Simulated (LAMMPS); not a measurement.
Atomistic model of a symmetric tilt boundary about [1-10] in Ni (fcc), boundary plane (332) of one grain on (-3-32) of the other.

All values are model results, not measurements: classical force field (static), pair style eam, the elements' _smf7.eam files (smf7); code LAMMPS.

Starting crystal:

```cif
data_Ni4
_chemical_formula_sum 'Ni4'
_space_group_name_H-M_alt 'Fm-3m'
_space_group_IT_number 225
_space_group_name_Hall '-F 4 2 3'
_cell_length_a 3.52000
_cell_length_b 3.52000
_cell_length_c 3.52000
_cell_angle_alpha 90.000
_cell_angle_beta 90.000
_cell_angle_gamma 90.000
loop_
_atom_site_label
_atom_site_type_symbol
_atom_site_symmetry_multiplicity
_atom_site_Wyckoff_symbol
_atom_site_fract_x
_atom_site_fract_y
_atom_site_fract_z
_atom_site_occupancy
Ni1 Ni 4 a 0.00000 0.00000 0.00000 1
```

**Question.** Predict the boundary energy (lowest found), the excess volume, the largest excess energy of an atom.

**Answer.** boundary energy (lowest found): 1.10 J/m²; excess volume: 0.26 Å; largest excess energy of an atom: 0.31 eV.
